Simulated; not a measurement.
Band offsets of CdSe less CdS at a (001) junction, both in the zinc blende type (CdS and CdSe held in this type, which need not be the stable form) on the lattice of CdS, plain interfaces, from a 14/4 superlattice relaxed at PBE. Every level ran on that geometry; hybrids on coarser meshes.

Levels used, each named beside its values: PBE (plane waves to 420 eV, PAW); HSE06 (plane waves to 420 eV, PAW); HSE06 with spin-orbit coupling (plane waves to 420 eV, PAW). Geometries and values that name no level are of the first. Values not marked SOC have no spin–orbit coupling; PBE gaps are too small against experiment. Its k-point mesh 6×6×1, Fermi–Dirac width 0.01 eV. HSE06 ran on meshes of its own (5×5×4, 5×5×3, 4×4×1, 4×4×3); its edges and gaps are taken over the mesh and over extra points off it, mostly where PBE has its edges.

| level | valence offset (eV) | conduction offset (eV) | alignment |
|---|---|---|---|
| PBE | +0.46 | -0.17 | – |
| HSE06 edges, PBE line-up | ? | ? | – |
| HSE06 | ? | ? | – |
| HSE06+SOC | ? | ? | – |

Q: Complete the blanks.

A: 
- HSE06 edges, PBE line-up, valence offset (eV): +0.53
- HSE06 edges, PBE line-up, conduction offset (eV): -0.18
- HSE06, valence offset (eV): +0.56
- HSE06, conduction offset (eV): -0.15
- HSE06+SOC, valence offset (eV): +0.67
- HSE06+SOC, conduction offset (eV): -0.15

Against the last row, PBE's valence offset differs by -0.21 eV and its conduction offset by -0.02 eV (PBE less that row).
